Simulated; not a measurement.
Neutral impurities on the Mo site of monolayer 1H MoS2: relaxed bond lengths against the impurity's covalent radius (Cordero's table). Level of theory: PBE, PAW (plane waves to 420 eV). Cell and caveats: 48-site cell; 3×3×1 Γ-centred k-points; no spin–orbit coupling; no Hubbard U; not converged in cell size.

```
impurity  x: covalent radius (Å)  y: mean distance to the nearest shell of neighbours (Å)
--------  ----------------------  -------------------------------------------------------
Mn                          1.39                                                     2.31
Ru                          1.46                                                     2.38
Ti                          1.60                                                     2.42
W                           1.62                                                     2.41
Nb                          1.64                                                     2.45
Ta                          1.70                                                     2.45
Cr                          1.39                                                        ?
```

### Question
Fit a straight line to the 6 complete rows and predict the last.

### Answer
Means: x = 1.568, y = 2.403; Sxx = 0.070, Sxy = 0.030. Slope 0.030 / 0.070 = 0.42, intercept 2.403 − 0.42 × 1.568 = 1.74 Å; the rows scatter by 0.02 Å about the line, and R² = 0.90. Prediction: 1.74 + 0.42 × 1.39 = 2.32 Å. The calculation gave 2.33 Å, 0.01 Å above the line, within its scatter.
